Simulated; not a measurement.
Total g(r) from a molecular-dynamics run [in the run: mean pressure 1.5 GPa against a target of 0; under uneven stress (diagonal components 0.7 GPa apart); Γ point only, which a denser mesh shifts by 0.0 GPa in pressure and 0.01 eV/Å in forces]. All values below come from r2SCAN (plane waves, PAW).

(r (Å), g(r)): (1.02, 0.00); (1.14, 0.00); (1.26, 0.00); (1.38, 0.00); (1.50, 0.00); (1.62, 0.01); (1.74, 0.24); (1.86, 0.99); (1.98, 1.72); (2.10, 1.80); (2.22, 1.40); (2.34, 1.01); (2.46, 0.72); (2.58, 0.60); (2.70, 0.71); (2.82, 1.09); (2.94, 1.55); (3.06, 1.77); (3.18, 1.56); (3.30, 1.22); (3.42, 0.93); (3.54, 0.81); (3.66, 0.77); (3.78, 0.80); (3.90, 0.74); (4.02, 0.68); (4.14, 0.59); (4.26, 0.58)

Question: Which system gave this curve?
A. Al (fcc), crystal, 289 K
B. MgO (rock salt), crystal, 2816 K
C. Li (bcc), crystal, 413 K
D. GaP (zinc blende), crystal, 296 K

Answer: B, MgO (rock salt), crystal, 2816 K
